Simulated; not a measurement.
Start from SnTe in the rock salt structure (space group Fm-3m, No. 225; a = 6.4093 Å). Axes: x, y, z lie along the cube axes.

(Cell as relaxed with PBE.)

Levels (PAW, earlier PAW set): PBE (420 eV, scalar-relativistic without spin-orbit coupling); r2SCAN (500 eV, no spin-orbit coupling).

Each level relaxes its own structure.

```
base                      PBE    r2SCAN
-------------------  --------  --------
volume per atom      32.91 Å³  32.33 Å³
lattice parameter a   6.409 Å   6.371 Å
band gap              0.05 eV   0.13 eV
```

Perturbation: tensor shear ε_yz = +1.80 % (engineering shear γ = 0.0360); the atoms relax in the strained cell.

```json
[
 {"quantity": "pressure (mean of the normal stresses, compression positive)", "PBE": "0.0 GPa", "r2SCAN": "0.0 GPa"},
 {"quantity": "shortest interatomic distance", "PBE": "3.205 Å", "r2SCAN": "3.186 Å"},
 {"quantity": "energy relative to the base (free energy F)", "PBE": "+2.2 meV/atom", "r2SCAN": "+2.4 meV/atom"},
 {"quantity": "band gap", "PBE": "zero", "r2SCAN": "zero"}
]
```

PBE's shortest interatomic distance lies 0.019 Å above r2SCAN's (0.6 %); the two agree on the pressure and band gap. Neither level is exact; r2SCAN is the comparison here, not a measurement.

Spin-orbit coupling, missing from the scalar runs, can matter with Te. Whether these cells are dynamically stable was not tested. The final runs are not spin-polarised. A zero or small gap of SnTe can be the functional's error rather than a property of the material.
